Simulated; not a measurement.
The reference is a 16-atom supercell of InAs in the zinc blende structure (space group F-43m, No. 216; a = 6.1863 Å) at its relaxed geometry.

(Cell as relaxed with PBE.)

Levels (PAW): PBE (420 eV, no spin-orbit coupling); r2SCAN (500 eV, without spin-orbit coupling).

Each level relaxes its own structure.

It is then changed as follows: a neutral As interstitial (started 2.68 Å from the nearest host atom), atoms relaxed at fixed cell, starting from a slightly rattled geometry.

| quantity | PBE | r2SCAN |
|---|---|---|
| pressure | 3.7 GPa | 4.0 GPa |
| final site of the added atom | 4 As at 2.65 Å and 6 In at 3.17–3.18 Å | 4 As at 2.65 Å and 6 In at 3.11–3.13 Å |
| largest displacement of a host atom from its site in the perfect cell | 0.08 Å | 0.07 Å |

PBE's pressure lies 0.36 GPa below r2SCAN's; both leave the added atom in the same kind of site, with four As neighbours and six In atoms further out, and differ mainly in the distance to the In atoms. Neither level is exact; r2SCAN is the comparison here, not a measurement.

In so small a cell the defect repeats every few ångströms: this is an ordered compound, not a dilute defect. A case with no gap was solved on a k-mesh chosen for an insulator, which is coarse for it. The final runs are not spin-polarised.
